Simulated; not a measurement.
Consider PbTiO$_{3}$ (space group P4mm, No. 99).

```
PbTiO3
1.0
    3.84192     0.00000     0.00000
    0.00000     3.84192     0.00000
    0.00000     0.00000     4.48707
Ti Pb O
1 1 3
Direct
  0.50000   0.50000   0.47506
  0.00000   0.00000   0.02361
  0.50000   0.50000   0.86311
  0.50000   0.00000   0.37211
  0.00000   0.50000   0.37211
```

Computed with r2SCAN, without spin-orbit coupling.

For the base:

| Item | Result |
|---|---|
| c/a ratio | 1.168 |
| Band gap | 2.15 eV |

It is then changed as follows: cell and atoms relaxed at a pressure of 3 GPa.

### Question
How does this affect the c/a ratio and band gap?

### Answer
The c/a ratio drops by 0.099, from 1.168 to 1.069; the band gap shrinks by 0.13 eV, from 2.15 eV to 2.02 eV.

With Pb present, leaving out spin-orbit coupling can change the band edges. Load acts through the strain it causes; cell and atoms are relaxed under it. Whether these cells are dynamically stable was not tested. All final runs are without spin polarisation.
